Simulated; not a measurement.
The parent structure is Sn (space group I4_1/amd, No. 141; a = 5.8862 Å, c = 3.1837 Å). Axes: x, y, z lie along a, b, c of the conventional cell.

Level of theory: r2SCAN (plane waves to 500 eV, PAW, no spin-orbit coupling).

Before the change:

```
Property                         Value
-----------------------------  -------
Shortest interatomic distance  3.049 Å
Band gap                          zero
```

It is then changed as follows: uniaxial stress, 8 GPa tension along x; all other stress components relax to zero.

Task: Estimate the effect on the energy relative to the base.

Result: The energy rises by 89 meV/atom. The crystal does not merely stretch: its atoms shift into a different structure (space group Cmmm, nearly simple hexagonal), with eight near neighbours per atom instead of six.

Task: What happens to the shortest interatomic distance?

Result: The shortest interatomic distance increases by 0.163 Å to 3.212 Å.

Task: What happens to the band gap?

Result: The band gap stays zero.

Without a gap, meshes like the base's 17×17×17 leave anisotropic stresses uncertain by several tenths of a GPa, and small strain energies with them. Load acts through the strain it causes; cell and atoms are relaxed under it. Beyond what the load breaks, stability against distortions was not tested.

The program is a code for electronic structure.
